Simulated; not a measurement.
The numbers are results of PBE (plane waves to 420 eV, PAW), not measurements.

Electrostatic potential energy of an electron, averaged over planes parallel to the surface, in eV from the Fermi level, for H on the unreconstructed (0001) surface of MoP (top plane P), one in a 2x2 cell, started at the site 'top P':

(z (Å), V (eV)): (5.22, 5.55); (5.51, 5.55); (5.80, 5.55); (6.09, 5.55); (6.38, 5.55); (6.67, 5.55); (6.96, 5.54); (7.25, 5.52); (7.54, 5.47); (7.83, 5.37); (8.12, 5.12); (8.41, 4.52); (8.70, 3.13); (8.99, -0.08); (9.28, -5.94); (9.57, -10.45); (9.86, -10.99); (10.15, -8.14); (10.44, -6.11); (10.73, -9.91); (11.02, -15.41); (11.31, -17.63); (11.60, -14.82); (11.89, -9.21); (12.18, -5.85); (12.47, -8.43); (12.76, -11.78); (13.05, -12.02); (13.34, -9.07); (13.63, -6.65); (13.92, -9.98); (14.21, -15.40); (14.50, -17.87); (14.79, -15.41); (15.08, -9.97); (15.37, -6.59); (15.66, -8.98); (15.95, -11.96); (16.24, -11.81); (16.53, -8.55); (16.82, -6.06); (17.11, -9.47); (17.40, -15.02); (17.69, -17.65); (17.98, -15.26); (18.27, -9.65); (18.56, -5.87); (18.85, -7.88); (19.14, -10.83); (19.43, -10.44); (19.72, -6.08); (20.01, -0.35); (20.30, 2.68); (20.59, 3.66); (20.88, 4.50); (21.17, 5.01); (21.46, 5.20); (21.75, 5.28); (22.04, 5.31); (22.33, 5.33); (22.62, 5.33); (22.91, 5.34); (23.20, 5.34); (23.49, 5.34); (23.78, 5.34); (24.07, 5.34); (24.36, 5.34); (24.65, 5.34); (24.94, 5.34)

Slab: 29 atoms, 9.6 Å thick at the start under the adsorbate (thin: gaps and levels are the slab's own); k 5x5x1, smearing 0.1 eV, dipole-corrected; 12 atoms held, the rest relaxed; held to the start's symmetry, so lower structures may exist; no spin, no spin-orbit, no U, no dispersion correction.

Question: The surface cell has an area of 36.42 Å². What dipole along the normal does the step between the two vacuum levels imply?

Answer: the top vacuum level lies 0.21 eV below the bottom one; p = −ε₀ A ΔV/e gives 0.043 e·Å a cell.
